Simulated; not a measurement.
## BeTe/HgS zinc blende (001) superlattice Be7Hg5S6Te6 on BeTe, with like interfaces (HgS held in this type, which need not be the stable form)

A (001) superlattice of 6 double layers of BeTe and 6 of HgS (both in the zinc blende type), in-plane lattice that of BeTe; the first cation plane of HgS is replaced by that of BeTe, so both interfaces are alike; the cell holds Be7Te6S6Hg5 (HgS held in this type, which need not be the stable form).

All values below come from PBE (plane waves to 420 eV, PAW). Spin–orbit coupling is left out; with elements this heavy it can move edges by tenths of an eV. Its k-point mesh 8×8×1, Fermi–Dirac width 0.01 eV.

```
Item                                                                                                                       Value
----------------------------------------------------------------------  --------------------------------------------------------
period                                                                                                                   35.22 Å
in-plane lattice vector                                                                                                  4.005 Å
strain of bulk HgS held on this lattice, in plane and along the normal                                     -5.47 %, then +7.70 %
PBE gap of the superlattice over the mesh and listed points off it      under 0.05 eV, a closing that PBE's small gaps can cause
```

```xyz
24
Lattice="4.0051 0.0000 0.0000 0.0000 4.0051 0.0000 0.0000 0.0000 35.2235" Properties=species:S:1:pos:R:3 pbc="T T T"
Be     0.0000     0.0000    -0.0983
Te     2.0026     0.0000     1.3258
Be     2.0026     2.0026     2.7330
Te     0.0000     2.0026     4.1508
Be     0.0000     0.0000     5.5672
Te     2.0026     0.0000     6.9842
Be     2.0026     2.0026     8.4011
Te     0.0000     2.0026     9.8180
Be     0.0000     0.0000    11.2350
Te     2.0026     0.0000    12.6514
Be     2.0026     2.0026    14.0692
Te     0.0000     2.0026    15.4764
Be     0.0000     0.0000    16.9005
S      2.0026     0.0000    17.9145
Hg     2.0026     2.0026    19.5624
S      0.0000     2.0026    21.1724
Hg     0.0000     0.0000    22.7877
S      2.0026     0.0000    24.3992
Hg     2.0026     2.0026    26.0128
S      0.0000     2.0026    27.6265
Hg     0.0000     0.0000    29.2379
S      2.0026     0.0000    30.8532
Hg     2.0026     2.0026    32.4632
S      0.0000     2.0026    34.1112
```
